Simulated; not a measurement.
Structure of amorphous Si30N41B (periodic cell):

```
CELL_PARAMETERS angstrom
      9.24738    -0.49316     0.43731
     -0.49316     9.63150    -0.06759
      0.43731    -0.06759     9.16435
ATOMIC_POSITIONS crystal
  Si 0.66823 0.66397 0.34620
  Si 0.73102 0.90331 0.54623
  Si 0.34787 0.62593 0.74362
  Si 0.17138 0.79153 0.53094
  Si 0.27674 0.29046 0.10302
  Si 0.46693 0.05005 0.62140
  Si 0.89371 0.38057 0.59636
  Si 0.09076 0.31899 0.35868
  Si 0.57461 0.38050 0.62761
  Si 0.02415 0.57605 0.83788
  Si 0.47575 0.19237 0.35680
  Si 0.18113 0.56916 0.04224
  Si 0.95301 0.33651 0.07858
  Si 0.42512 0.01165 0.96233
  Si 0.87522 0.87668 0.87025
  Si 0.44174 0.78052 0.43878
  Si 0.63422 0.22871 0.08069
  Si 0.70638 0.96751 0.23259
  Si 0.00610 0.00283 0.38489
  Si 0.71001 0.12186 0.76471
  Si 0.40598 0.44453 0.36877
  Si 0.07134 0.07123 0.06404
  Si 0.63851 0.73707 0.08548
  Si 0.22855 0.84013 0.20127
  Si 0.01399 0.25624 0.78367
  Si 0.20592 0.05297 0.83246
  Si 0.48738 0.50076 0.93849
  Si 0.18452 0.10334 0.54979
  Si 0.08726 0.56761 0.37116
  Si 0.84858 0.64557 0.61748
  N  0.71804 0.59712 0.17411
  N  0.28633 0.82480 0.37244
  N  0.08725 0.96318 0.21411
  N  0.36613 0.88623 0.07703
  N  0.51799 0.34823 0.45566
  N  0.59788 0.11070 0.23457
  N  0.58566 0.19512 0.66329
  N  0.97077 0.19687 0.96220
  N  0.09118 0.27571 0.17596
  N  0.53993 0.67089 0.95339
  N  0.39134 0.29012 0.23919
  N  0.74906 0.47634 0.63055
  N  0.14466 0.66009 0.20270
  N  0.36258 0.09883 0.49001
  N  0.22210 0.45517 0.39044
  N  0.59754 0.81186 0.27127
  N  0.45545 0.48465 0.74554
  N  0.82045 0.98886 0.38273
  N  0.36872 0.99124 0.78240
  N  0.55009 0.91623 0.53489
  N  0.20412 0.64687 0.87048
  N  0.31212 0.45200 0.02940
  N  0.26447 0.13435 0.99961
  N  0.86237 0.22147 0.68917
  N  0.02836 0.66292 0.51861
  N  0.00794 0.49621 0.00864
  N  0.31998 0.72855 0.60627
  N  0.60289 0.39609 0.01086
  N  0.90226 0.70298 0.79309
  N  0.05136 0.95324 0.90996
  N  0.16810 0.17889 0.71879
  N  0.07735 0.16768 0.43855
  N  0.60351 0.10771 0.94118
  N  0.02592 0.43262 0.72155
  N  0.75238 0.72992 0.50317
  N  0.77007 0.95041 0.73004
  N  0.76824 0.88391 0.04937
  N  0.08213 0.94039 0.54326
  N  0.77937 0.33573 0.14921
  N  0.95082 0.41554 0.40905
  N  0.49068 0.60568 0.40489
  B  0.70669 0.45801 0.11277
```

Methods: PBE, scalar-relativistic without spin-orbit coupling; r2SCAN, scalar-relativistic without spin-orbit coupling; HSE06, scalar-relativistic without spin-orbit coupling. Neutral PBE cell, which sets geometry, pressure and energy: sampling: a 2×2×2 Γ-centred mesh; Fermi-Dirac width 0.02 eV; no spin polarisation. Exact exchange is cut at the faces of this 9 Å cell, which leaves hybrid gaps a finite-size error.

A CHGNet melt-quench gave the starting glass, which DFT then relaxed. N atoms were pushed apart during the dynamics, to hinder bonds among them. The hot cell started wider than the set density and was brought back towards it in steps. It is the lowest in DFT energy of 2 quenches. It is a model cell: composition and starting density were chosen by hand, and all elements were melted together. No dispersion term was used. The quench was far faster than any real one, so the model tends to hold more defects than a real film. Values belong to this one cell and scatter from quench to quench. The volume was held where the preparation left it and the shape relaxed.

Give the pressure, the energy against reference phases and the spacing of the highest filled and lowest empty levels.


```json
{
  "Pressure on a 2×2×2 Γ-centred mesh": "0.75 GPa",
  "Largest force and stress component on that mesh (the relaxation ran on the zone centre alone)": "0.12 eV/Å and 0.9 GPa",
  "Energy relative to beta Si3N4 + bulk hexagonal BN (AA') (lowest mix at this level among the phases computed, not always the ambient ones)": "36.8 kJ/mol of atoms",
  "Level gap on a 2×2×2 Γ-centred mesh (PBE)": "2.18 eV",
  "Level gap at the zone centre (PBE)": "2.28 eV",
  "Level gap at the zone centre (r2SCAN)": "2.68 eV",
  "Level gap at the zone centre (HSE06)": "3.53 eV",
  "Distance between the nearest levels spread over more than a fifth of the atoms or a third of the atoms of their main element (six at least) (PBE, zone centre)": "2.78 eV"
}
```

At PBE and the zone centre, how localised are the states just below and above the Fermi level (participation number: the atoms over which a state spreads)?

The highest filled state is spread over 4.6 atoms' worth, largest on N34, with weights by element (charge in smoothed Voronoi cells) N 0.86, Si 0.14, B 0.00. The lowest empty state is spread over 18.8 atoms' worth, largest on Si22, with weights by element (charge in smoothed Voronoi cells) Si 0.53, N 0.47, B 0.00.

At PBE the levels at the filled edge of the gap are localised (band-tail or defect states), and the nearest spread-out levels lie 2.8 eV apart at the zone centre.

Bonds are counted up to Si-Si 2.60 Å, Si-N 2.30 Å, Si-B 2.28 Å, N-N 1.70 Å, N-B 1.86 Å, B-B 1.97 Å. Two cations that share two anions don't count as bonded, nor two that share one unless they lie closer than Si-Si 2.38 Å, Si-B 2.09 Å, B-B 1.80 Å.

Added carriers, by PBE, scalar-relativistic without spin-orbit coupling run with an electronic-structure code on the zone centre alone. Charged cells keep the cell fixed and stand in a uniform background, with no image correction, at a width of 0.01 eV; where the count is odd the moment is locked at 1 μB, unless the neutral cell bore moments. Each starts from the undistorted neutral geometry alone. PBE's self-interaction favours spread-out carriers, so it can miss traps that a hybrid finds.

What happens at PBE when the cell takes an extra electron and the atoms relax?

Relaxation lowers the charged cell by 0.82 eV. The largest moves are Si23 0.73 Å, Si22 0.60 Å, N40 0.43 Å, Si3 0.37 Å. The level that holds the added charge spreads over 10.9 atoms' worth, most on Si22 (weight 0.25): a partly localised carrier. Bonds broken: Si22-N39, Si22-N53. Bonds formed: Si3-N40, Si23-N34. Made neutral again at that geometry, the cell lies +1.44 eV from the neutral start (a closed shell was imposed there, with levels 0.11 eV apart, so this is an upper bound).

What happens at PBE when the cell takes a hole and the atoms relax?

Relaxation lowers the charged cell by 0.17 eV. The largest moves are N40 0.22 Å, Si3 0.14 Å, N58 0.10 Å, Si23 0.09 Å. The level that was emptied spreads over 4.1 atoms' worth, most on N34 (weight 0.39): a localised (trapped) carrier, which neighbours of that atom can share. No bond crosses its cut-off with a change of over 0.15 Å. Made neutral again at that geometry, the cell lies +0.47 eV from the neutral start.

A PBE run started with 1 μB on atoms that lack a bond or may hold spare charge lost its moments; other starts weren't tried.
